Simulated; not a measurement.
Consider BaTiO₃ in the cubic perovskite structure (space group Pm-3m, No. 221; a = 3.935 Å). Axes: x, y, z lie along the cube axes.

Computed with LDA (PAW; 420 eV plane waves; scalar-relativistic without spin-orbit coupling).

Strains are applied to the cell and any free atomic positions relax.

A uniaxial strain ε_zz = −2.40 % was then applied, with the other cell strains held at zero. Results:

```csv
quantity,base,after
shortest interatomic distance,1.967 Å,1.920 Å
band gap,1.83 eV,1.81 eV
```

The shortest distance is the Ti–O bond, which after the strain is the one along z, half the cell edge. For comparison, the shortest interatomic distance at other strains: uniaxial strain ε_zz = −3.00 % gives 1.908 Å; uniaxial strain ε_zz = −0.60 % gives 1.955 Å.

Stability against distortions was not tested. All final runs are without spin polarisation. Many cubic perovskites are stable only at high temperature; tilts and polar distortions were not tested. This is not the structure that BaTiO3 has at room temperature and ambient pressure.
